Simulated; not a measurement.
MgTe under load (space group P6_3mc), PBEsol with spin-orbit coupling, rigid bands. Condition of this run: hydrostatic pressure 2 GPa (the target of the relaxation). Band gap 2.35 eV, N_c = 1.89e18 cm⁻³ and N_v = 3.83e19 cm⁻³ at 300 K, conductivity masses along z (a = (4.49, 0.00, 0.00) Å; b = (-2.24, 3.89, 0.00) Å; c = (0.00, 0.00, 7.29) Å) of 0.165 mₑ (electrons) and 0.828 mₑ (holes). Take k_BT = 0.02585 eV.

Problem. Find the intrinsic carrier density and the intrinsic Fermi level.

Solution. n_i = √(N_c N_v) exp(−E_g/2k_BT) = 8.51e18 × exp(−45.45) = 1.6e-1 cm⁻³. The level lies (k_BT/2) ln(N_v/N_c) = 39 meV from mid-gap (positive towards the conduction band). Each 0.1 eV added to the gap lowers n_i by a factor of 6.9.

Problem. What thermal injection velocity √(2k_BT/πm) limits a ballistic channel along the direction named?

Solution. 1.32e7 cm/s for electrons and 5.91e6 cm/s for holes, a ratio of √(m_h/m_e) = 2.24, for dilute carriers.

Problem. A film of it is 8 nm thick, with its normal along the direction named. Estimate the confinement energies in an infinite well.

Solution. ħ²π²/(2m t²) = 0.376 eV·nm²/(m/mₑ × t²) gives 35.6 meV for electrons and 7.10 meV for holes, so the gap would widen to about 2.39 eV. Finite barriers and nonparabolic bands lower this, and with several valleys or bands the heaviest mass along the normal sets the lowest level, not this average.

Rigid bands with the computed gap; masses take one relaxation time for all states.
